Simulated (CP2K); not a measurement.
Input and output of a self-consistent single point for Se (P1, 3 atoms in the cell) (CP2K)

Method of the run: PBE, GPW, DZVP-MOLOPT-SR-GTH basis, GTH-PBE potentials (GTH_POTENTIALS) run with CP2K 2026.2.

This input was run:

```
&GLOBAL
  PROJECT se
  RUN_TYPE ENERGY_FORCE
  PRINT_LEVEL MEDIUM
&END GLOBAL
&FORCE_EVAL
  METHOD Quickstep
  STRESS_TENSOR ANALYTICAL
  &DFT
    BASIS_SET_FILE_NAME BASIS_MOLOPT
    POTENTIAL_FILE_NAME GTH_POTENTIALS
    &QS
      METHOD GPW
      EPS_DEFAULT 1E-10
    &END QS
    &MGRID
      CUTOFF 400
      REL_CUTOFF 40
      NGRIDS 4
    &END MGRID
    &SCF
      SCF_GUESS ATOMIC
      EPS_SCF 1E-6
      MAX_SCF 100
      ADDED_MOS 4
      &DIAGONALIZATION
        ALGORITHM STANDARD
      &END DIAGONALIZATION
      &MIXING
        METHOD BROYDEN_MIXING
        ALPHA 0.4
        NBUFFER 8
        BETA 1
      &END MIXING
    &END SCF
    &KPOINTS
      SCHEME MONKHORST-PACK 6 6 5
      GAMMA_CENTERED T
    &END KPOINTS
    &XC
      &XC_FUNCTIONAL PBE
      &END XC_FUNCTIONAL
    &END XC
    &PRINT
      &MO
        EIGENVALUES T
        OCCUPATION_NUMBERS T
        NDIGITS 8
        FILENAME mo
        &EACH
          QS_SCF 0
        &END EACH
        ADD_LAST NUMERIC
      &END MO
      &MULLIKEN ON
      &END MULLIKEN
    &END PRINT
  &END DFT
  &SUBSYS
    &CELL
      A 4.50482000 0.00000000 0.00000000
      B -2.25241000 3.90128900 0.00000000
      C 0.00000000 0.00000000 4.97880000
      PERIODIC XYZ
    &END CELL
    &COORD
      SCALED
      Se       0.21646300    -0.00534700     0.33596600
      Se      -0.00026700     0.21679800     0.66319500
      Se       0.78380400     0.78854900     0.00083900
    &END COORD
    &KIND Se
      BASIS_SET DZVP-MOLOPT-SR-GTH
      POTENTIAL GTH-PBE-q6
    &END KIND
  &END SUBSYS
  &PRINT
    &FORCES ON
    &END FORCES
    &STRESS_TENSOR ON
    &END STRESS_TENSOR
  &END PRINT
&END FORCE_EVAL
```

Output, abridged:

```
 GLOBAL| Method name                                                        CP2K
 GLOBAL| Project name                                                         se
 GLOBAL| Run type                                                   ENERGY_FORCE

 CELL| Volume [angstrom^3]:                                            87.500442
 CELL| Vector a [angstrom]:       4.505     0.000     0.000   |a| =     4.504820
 CELL| Vector b [angstrom]:      -2.252     3.901     0.000   |b| =     4.504820
 CELL| Vector c [angstrom]:       0.000     0.000     4.979   |c| =     4.978800
 CELL| Angle (b,c), alpha [degree]:                                    90.000000
 CELL| Angle (a,c), beta  [degree]:                                    90.000000
 CELL| Angle (a,b), gamma [degree]:                                   119.999997
 CELL| Numerically orthorhombic:                                              NO
 CELL| Periodicity                                                           XYZ

 DFT| Spin restricted Kohn-Sham (RKS) calculation                            RKS
 DFT| Multiplicity                                                             1
 DFT| Number of spin states                                                    1
 DFT| Charge                                                                   0
 DFT| XC density smoothing                                                  NONE
 DFT| XC derivatives                                                          PW

 QS| Method:                                                                 GPW
 QS| Density plane wave grid type                        NON-SPHERICAL FULLSPACE
 QS| Number of grid levels:                                                    4
 QS| Density cutoff [a.u.]:                                                200.0
 QS| Multi grid cutoff [a.u.]: 1) grid level                               200.0
   [... lines left out ...]
 BRILLOUIN| Wavefunction type                                            COMPLEX
 BRILLOUIN| List of Kpoints [2 Pi/Bohr]                                       92
 BRILLOUIN| Number           Weight            X              Y              Z
 BRILLOUIN|     1           0.01111       -0.33333       -0.33333       -0.40000
 BRILLOUIN|     2           0.01111       -0.33333       -0.33333       -0.20000
 BRILLOUIN|     3           0.01111       -0.33333       -0.33333        0.00000
   [... 89 lines left out ...]
 *******************************************************************************

 Extrapolation method: initial_guess

 Re-scaling the density matrix to get the right number of electrons
                  # Electrons              Trace(P)               Scaling factor
                           18                18.000                        1.000

 Number of electrons:                                                         18
 Number of occupied orbitals:                                                  9
 Number of molecular orbitals:                                                13

 Number of orbital functions:                                                 39
 Number of independent orbital functions:                                     39
 SCF WAVEFUNCTION OPTIMIZATION

  Step     Update method      Time    Convergence         Total energy    Change
     1 NoMix/Diag. 0.40E+00      -     0.42769295       -28.3951562711 -2.84E+01
     2 Broy./Diag. 0.40E+00      -     0.00931008       -28.2948777918  1.00E-01
     3 Broy./Diag. 0.40E+00      -     0.01839626       -28.2760712006  1.88E-02
     4 Broy./Diag. 0.40E+00      -     0.00157862       -28.2767544391 -6.83E-04
     5 Broy./Diag. 0.40E+00      -     0.00085868       -28.2807410611 -3.99E-03
     6 Broy./Diag. 0.40E+00      -     0.00038896       -28.2833566116 -2.62E-03
     7 Broy./Diag. 0.40E+00      -     0.00006339       -28.2836824391 -3.26E-04
     8 Broy./Diag. 0.40E+00      -     0.00007548       -28.2839940783 -3.12E-04
     9 Broy./Diag. 0.40E+00      -     0.00003616       -28.2841373073 -1.43E-04
    10 Broy./Diag. 0.40E+00      -     0.00000432       -28.2841598030 -2.25E-05
    11 Broy./Diag. 0.40E+00      -     0.00000385       -28.2841539700  5.83E-06
    12 Broy./Diag. 0.40E+00      -     0.00000050       -28.2841537918  1.78E-07
  *** SCF run converged in    12 steps ***

  Electronic density on regular grids:        -18.0000000000        0.0000000000
  Core density on regular grids:               17.9999999968       -0.0000000032
  Total charge density on r-space grids:       -0.0000000032
  Total charge density g-space grids:          -0.0000000032

  Overlap energy of the core charge distribution:               0.00000001303459
  Self energy of the core charge distribution:                -59.73772061093890
  Core Hamiltonian energy:                                     13.35133700291871
  Hartree energy:                                              24.25784690571477
  Exchange-correlation energy:                                 -6.15561710251950

  Total energy:                                               -28.28415379179033

                     Mulliken Population Analysis

 #  Atom  Element  Kind  Atomic population                           Net charge
       1     Se       1          5.998094                              0.001906
       2     Se       1          5.998139                              0.001861
       3     Se       1          6.003768                             -0.003768
 # Total charge                             18.000000                  0.000000

 ENERGY| Total FORCE_EVAL ( QS ) energy [hartree]            -28.284154875792868

 FORCES| Atomic forces [hartree/bohr]
 FORCES|   Atom     x               y               z               |f|
 FORCES|      1  1.07215267E-02  6.72803817E-04 -2.57967886E-03   1.10480108E-02
 FORCES|      2 -5.56857434E-03  1.02631024E-02  2.89603989E-03   1.20302676E-02
 FORCES|      3 -5.15302527E-03 -1.09354560E-02 -3.16444554E-04   1.20928906E-02
 FORCES| Sum    -7.29089245E-08  4.50254128E-07 -8.35179528E-08
 FORCES| Total atomic force                                       4.63702210E-07

 STRESS| Analytical stress tensor [bar]
 STRESS|                        x                   y                   z
 STRESS|      x        1.89892308699E+04  -3.83733185295E+02  -2.56584610866E+03
 STRESS|      y       -3.83733185295E+02   1.96032581808E+04   1.36497189852E+03
 STRESS|      z       -2.56584610866E+03   1.36497189852E+03   3.64544642820E+04
 STRESS| 1/3 Trace                                             2.50156511109E+04
```

The run converged in 12 iterations.

The starting cell comes from a database of computed structures (which also holds hypothetical and non-ambient phases and stackings), without a prior relaxation at this level. Its atoms were displaced at random from the sites of space group no. 152. Values carry the incompleteness of an atom-centred basis.
